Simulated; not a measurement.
**Computed paths: La vacancy in rhombohedral LaAlO3, charge state -3**

System: La vacancy in rhombohedral LaAlO3 (charge state -3). Calculation: PBE, PAW (plane waves to 420 eV).

Cell of 120 host sites held at the relaxed PBE lattice; the Γ point alone; Fermi-Dirac width 0.01 eV, spin-restricted; finite-size errors left in. Static, classical nuclei. Spin-orbit coupling is left out. The charge state is imposed; whether it is stable for some Fermi level was not computed. Forms of the defect that were not tried may lie lower.

Barriers: single points on a 2×2×2 k-point mesh shifted by half a step along c at the bands' geometries (they differ from the bands' own by up to 0.11 eV, and are uncertain by about as much).

```tsv
Route	Start site over the lowest site run (eV)	Hop (Å)	Forward barrier (eV)	Backward barrier (eV)	Neighbours at the start	Neighbours at the saddle	Saddle order	Forward, on the band's own sampling (eV)
a nearby La atom hops onto the vacant site	0.00	3.56	4.16	4.16	O at 2.44, O at 2.49, O at 2.51, O at 2.60, O at 2.63, O at 2.71, O at 2.74, 2 O at 2.81, O at 2.82, O at 2.95, O at 3.08 Å	2 O at 2.22, 2 O at 2.25 Å	not checked, on a symmetry element	4.05
```

Paths come from climbing-image nudged elastic band runs.  A band can be held on a symmetry element, so unchecked saddle points there may be too high.

The whole set of runs took roughly 1.9 core-hours.
